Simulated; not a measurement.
## BaHfO3: response to strain

Consider BaHfO3 in the cubic perovskite structure (space group Pm-3m, No. 221; a = 4.158 Å).

Strains are applied to the cell and any free atomic positions relax.

Calculations: PBEsol, no spin-orbit coupling.

```tsv
isotropic strain (%)	pressure (GPa)
0	0.0
0.6	?
1.2	-5.6
1.8	-8.0
2.4	-10.3
3	-12.3
```

Q: Fit P = P₀ − Bδ + Cδ² with δ = (1 + ε)³ − 1 to the rows shown and predict the withheld row.

A: Least squares on the printed values gives P₀ = 0.0 GPa, B = 166 GPa, C = 358 GPa (largest residual 0.0 GPa); this predicts -2.9 GPa, and the run gives -2.9 GPa, in agreement.

No phonon test of stability was made.
